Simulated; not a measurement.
Base system: GaN in the wurtzite structure (space group P6_3mc, No. 186; a = 3.219 Å, c = 5.244 Å). Axes: x lies along a and z along c of the hexagonal cell.

(Cell as relaxed with PBE.)

Levels (PAW, earlier PAW set): PBE (420 eV, no spin-orbit coupling); r2SCAN (500 eV, without spin-orbit coupling).

Each level relaxes its own structure.

```json
[
 {"base": "volume per atom", "PBE": "11.76 Å³", "r2SCAN": "11.37 Å³"},
 {"base": "lattice parameter a", "PBE": "3.219 Å", "r2SCAN": "3.183 Å"},
 {"base": "band gap", "PBE": "1.71 eV", "r2SCAN": "2.35 eV"}
]
```

One thing is altered: uniaxial strain ε_xx = +1.26 %, all other strain components held at zero, atoms relaxed at fixed cell.

| quantity | PBE | r2SCAN |
|---|---|---|
| gap character | direct at Γ | ? |
| stress (xx, yy, zz, yz, xz, xy; compression positive) | (-3.95, -1.37, -0.96, 0.00, 0.00, 0.00) GPa | ? |
| valence-band top at Γ (three highest levels, from the VBM) | 0.00, -0.03, -0.06 eV | ? |
| band gap | 1.61 eV | ? |

### Question
Given the PBE results, estimate those of r2SCAN.

### Answer

- gap character, r2SCAN: direct at Γ
- stress (xx, yy, zz, yz, xz, xy; compression positive), r2SCAN: (-4.43, -1.62, -1.15, 0.00, 0.00, 0.00) GPa
- valence-band top at Γ (three highest levels, from the VBM), r2SCAN: 0.00, -0.03, -0.07 eV
- band gap, r2SCAN: 2.25 eV

PBE's band gap lies 0.64 eV below r2SCAN's; the two agree on the gap character. Neither level is exact; r2SCAN is the comparison here, not a measurement.

Whether these cells are dynamically stable was not tested. Labels are those of the standard path for the cell's own space group.
